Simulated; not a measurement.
# Worked sum: formation energy of ZrO2 (P4₂/nmc) from the elements

Subject: the formation energy of ZrO2 (P4₂/nmc) from the elements. Reaction: Zr (hcp) + O2 (gas) → ZrO2 (P4₂/nmc). A negative value means that the right-hand side lies lower. The value is per atom of the solid.

ZrO2 (P4₂/nmc), 6 atoms in the cell. Conventional cell: a = b = 3.6210 Å, c = 5.2825 Å, α = β = γ = 90.00°.

The program with PAW potentials; structures come from PBE relaxations, nuclei static, no net charge. The program runs with its default PAW set. Other levels take these structures. The lattices are those relaxed with PBE, so at other levels the solids can be strained, which adds to the spread. A dispersion term (D3(BJ), or D4 for r2SCAN) was computed beside these levels and is taken off wherever the name lacks it.

Total energies of the cells in eV, at zero smearing width. They compare only within one column; the weights balance every element.

```tsv
cell	atoms	weight	PBE	PBE+D3(BJ)
ZrO2 (P4₂/nmc)	6	+1	-10647.84696	-10649.37181
Zr (hcp)	2	−1	-8367.67060	-8368.72189
O2 (gas)	2	−2	-1129.93688	-1129.94420
```

PBE: (-10647.84696) − (-8367.67060) − 2 × (-1129.93688) = -20.303 eV; dividing by 6 atoms gives -3.38 eV/atom.

PBE+D3(BJ): (-10649.37181) − (-8368.72189) − 2 × (-1129.94420) = -20.762 eV; dividing by 6 atoms gives -3.46 eV/atom.

What follows from the PBE value: A formula unit of ZrO2 has 3 atoms, so it forms with -3.3838 × 3 = -10.151 eV, or -979.4 kJ/mol at 96.485 kJ/mol per eV.
